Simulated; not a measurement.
Related cells compared by their Bader charge of Sn.

Cell A: SnC16 (C2/m), 17 atoms in the cell; this is a structure built by hand that this text hasn't matched to a measured one, k-point mesh 8×8×4 on the run's own vectors.
```xyz
17
Lattice="-4.2718 2.4669 -0.0015 -4.2718 -2.4669 -0.0015 -1.4211 0.0000 9.1687" Properties=species:S:1:pos:R:3 pbc="T T T"
C      0.0340     0.0000    -0.2565
C     -1.3870     0.0000    -0.2758
C     -8.5668     0.0000     5.5922
C     -1.4443     0.0000     5.6125
C     -2.0975    -1.2308    -0.2601
C     -3.5242    -1.2309    -0.2575
C     -6.4268     1.2360     5.5924
C     -3.5817    -1.2308     5.5966
C     -2.0975     1.2308    -0.2601
C     -3.5242     1.2309    -0.2575
C     -6.4268    -1.2360     5.5924
C     -3.5817     1.2308     5.5966
C     -4.2348     0.0000    -0.2760
C     -5.6559     0.0000    -0.2585
C     -4.2921     0.0000     5.6122
C     -5.7131     0.0000     5.5927
Sn    -7.1086     0.0000     2.6667
```

Cell B: SnC8 (P6/mmm), 9 atoms in the cell; this is a structure built by hand that this text hasn't matched to a measured one, k-point mesh 8×8×8 on the run's own vectors.
```
SnC8
1.0
   -6.10098     0.00000     0.00000
    0.00000     2.46338     4.26670
    0.00000     2.46338    -4.26670
C Sn
8 1
Direct
  0.00000   0.99883   0.00117
  0.00000   0.16498   0.83502
  0.00000   0.49730   0.00117
  0.00000   0.66447   0.83399
  0.00000   0.99883   0.50270
  0.00000   0.16601   0.33553
  0.00000   0.49832   0.50168
  0.00000   0.66447   0.33553
  0.50000   0.83164   0.16836
```

Computed with an electronic-structure code (plane waves, PAW), the program's default PAW set, cutoff 420 eV, 500 eV for r2SCAN. The structures are at rest with PBE+D3(BJ); other levels are single points on them. HSE06 runs on coarser k-point meshes. Some cells are metallic or hold partly filled levels, where a hybrid on a coarse mesh is less sure. Neutral cells; Fermi-Dirac smearing of at most 0.05 eV in the solids, energies taken to zero width. The lattices are those relaxed with PBE+D3(BJ), so at other levels the solids can be strained, which adds to the spread. Larger cells are relaxed on a coarser mesh till forces fall under 0.03 eV/Å, which some starts already meet. The structures are the rest points that the relaxations reached, not proven lowest. The runs are scalar-relativistic, without spin-orbit coupling. A dispersion term ran beside these levels; it doesn't touch the electrons. Electrons of density maxima off the nuclei are shared among the atoms. Mean over the atoms, with the range where they differ; positive means electrons lost.

Task: Give the Bader charge of Sn (e) at the level PBE, cell by cell.

Result: 
```csv
cell,PBE
A,0.36
B,0.28
```

With PBE the value of A exceeds that of B by 0.08 e.

Task: And at the other levels?

Result: 
```csv
system,r2SCAN,HSE06
A,0.35,0.40
B,0.27,0.27
```

With r2SCAN the value of A exceeds that of B by 0.08 e. With HSE06 the value of A exceeds that of B by 0.13 e.

The program is a code for electronic structure.
